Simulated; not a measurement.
Take HgO (space group P3_121, No. 152; a = 3.8105 Å, c = 9.0144 Å; a cell from a computed database, its experimental status unchecked; made of chains) as the base.

(Cell as relaxed with PBE.)

Levels (PAW, earlier PAW set): PBE (420 eV, spin-orbit coupling left out); PBEsol (420 eV, no spin-orbit coupling).

Each level relaxes its own structure.

```tsv
base	PBE	PBEsol
volume per atom	18.89 Å³	16.49 Å³
lattice parameter a	3.811 Å	3.615 Å
band gap	1.62 eV	1.44 eV
```

Now apply this change: a hydrostatic pressure of 0.3 GPa.

```tsv
quantity	PBE	PBEsol
band gap	1.59 eV	?
lattice parameter a	3.783 Å	?
shift of the gap caused by the change	-0.03 eV	?
```

Question: Given the PBE results, estimate those of PBEsol.

Answer: 
- band gap, PBEsol: 1.41 eV
- lattice parameter a, PBEsol: 3.602 Å
- shift of the gap caused by the change, PBEsol: -0.03 eV

PBE's band gap lies 0.18 eV above PBEsol's; PBE's lattice parameter a lies 0.1805 Å above PBEsol's (5.0 %); the two agree on the shift of the gap caused by the change. Neither level is exact; PBEsol is the comparison here, not a measurement.

Spin-orbit coupling, missing from the scalar runs, can matter with Hg. Load acts through the strain it causes; cell and atoms are relaxed under it. No phonon test of stability was made. No dispersion term is included, though the crystal is made of layers, chains or molecules, so its spacings can come out too wide.
